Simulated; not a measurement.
Consider this model of amorphous Ta₁₆O₄₀H₂.

```xyz
58
Lattice="9.2958 0.0000 0.0000 0.0000 9.2958 0.0000 0.0000 0.0000 9.2958" Properties=species:S:1:pos:R:3 pbc="T T T"
Ta     6.2590     7.8329     4.7533
Ta     2.6594     6.6299     4.5803
Ta     3.6161     3.2127     3.3586
Ta     3.4174     5.7673     8.2003
Ta     5.9701     4.6682     1.0247
Ta     5.4985     8.8190     8.0550
Ta     8.5567     0.2748     0.4836
Ta     0.6971     7.0378     7.2616
Ta     0.9325     2.7806     1.7179
Ta     3.7991     2.1421     8.6847
Ta     7.8392     1.6784     6.1974
Ta     6.7477     5.1012     6.7201
Ta     0.5075     8.7583     3.6596
Ta     5.5632     0.5017     1.8811
Ta     1.7158     1.9429     5.7090
Ta     8.9848     6.3082     2.5760
O      4.2849     7.5670     4.8544
O      4.9264     1.2222     7.3927
O      0.2884     1.9155     0.1148
O      1.4728     2.9391     3.6225
O      7.2352     5.6925     2.0339
O      7.6064     1.0136     7.9010
O      2.2853     0.4509     4.4113
O      0.0396     0.7806     5.1983
O      4.0389     7.6795     8.0879
O      1.6466     6.2863     8.7797
O      9.1098     7.9642     1.5065
O      1.0955     7.7657     5.4722
O      0.1779     2.8901     6.3104
O      6.4253     7.7953     6.7893
O      8.1004     7.7326     3.8822
O      0.3015     0.9361     2.3297
O      2.3425     1.4249     7.3852
O      4.4494     1.3995     3.1195
O      8.5625     5.9451     6.9687
O      3.2547     5.1000     3.6959
O      6.6357     8.6178     0.2950
O      4.9157     5.3331     6.9908
O      6.9236     4.8397     8.6621
O      4.2179     0.4544     0.4742
O      5.3062     2.9228     0.2272
O      7.2164     1.3584     1.6085
O      5.7477     8.2626     2.8702
O      4.4949     5.7037     0.5782
O      6.8351     3.3274     6.0928
O      1.9037     7.5015     3.0210
O      2.3830     5.9878     6.4479
O      0.5760     5.5048     4.1783
O      2.8131     2.7732     1.3981
O      6.7489     0.4726     5.1516
O      6.6025     5.9746     4.9754
O      5.2780     3.8391     2.6899
O      3.4029     2.8372     5.2213
O      0.0990     8.5144     8.2653
O      3.0890     3.8540     8.2645
O      0.3060     4.5302     1.6916
H      3.1707     0.4933     3.9769
H      0.7735     4.5391     4.0805
```

Method: PBE, scalar-relativistic without spin-orbit coupling (plane waves to 420 eV, PAW). The usual formal charges leave 2 electrons over, so the level spacing at the Fermi energy parts defect or band states and needn't be the band gap.

Preparation: random packing, a CHGNet melt and quench, and a DFT relaxation. O atoms were pushed apart under 1.9 Å during the dynamics, to hinder bonds among them. The hot cell started wider than the set density and was brought back towards it in steps. It is the lowest in DFT energy of 2 quenches. It is a model cell: composition and starting density were chosen by hand, and all elements were melted together. No dispersion term was used. Its density started from a set value of 7.31 and ended at 7.31 g/cm³. The simulated quench (nominally 400 K/ps over its main leg) is rapid and tends to freeze in more defects than a deposited or slowly cooled glass has. One small periodic cell is one sample of the glass; other quenches scatter about these values. The volume was held where the preparation left it, at a PBE pressure of 0.6 GPa. Stress components on the final sampling reach 1.9 GPa. On a 2×2×2 Γ-centred mesh force components of up to 0.20 eV/Å stay, since the relaxation ran on the zone centre alone.

Cut-offs for bonds: Ta-Ta 3.12 Å, Ta-O 2.70 Å, Ta-H 2.21 Å, O-O 1.58 Å, O-H 1.16 Å, H-H 0.90 Å. Two cations that share two or more anions don't count as bonded, nor two that share one unless they lie closer than Ta-Ta 3.04 Å.

Q: Give the coordination numbers, mean bond lengths and angles.

A: 
```yaml
Mean coordination of Ta by anions: 5.75 (6 with 5, 8 with 6, 2 with 7)
Mean coordination of O: 2.35 (26 with 2, 14 with 3)
Mean coordination of H: 1.00 (2 with 1)
Mean Ta-O bond: 2.018 Å (spread 0.151 Å, 92 counted)
Mean O-H bond: 0.989 Å (spread 0.002 Å, 2 counted)
Bond angle at Ta: mean 104.2°, spread 28.9°
Bond angle at O: mean 123.0°, spread 22.3°
```

Q: List the pairs of like atoms that count as bonded by the rules above.

A: There are none by these rules, which leave out any metal-metal bond that two or more anions bridge.
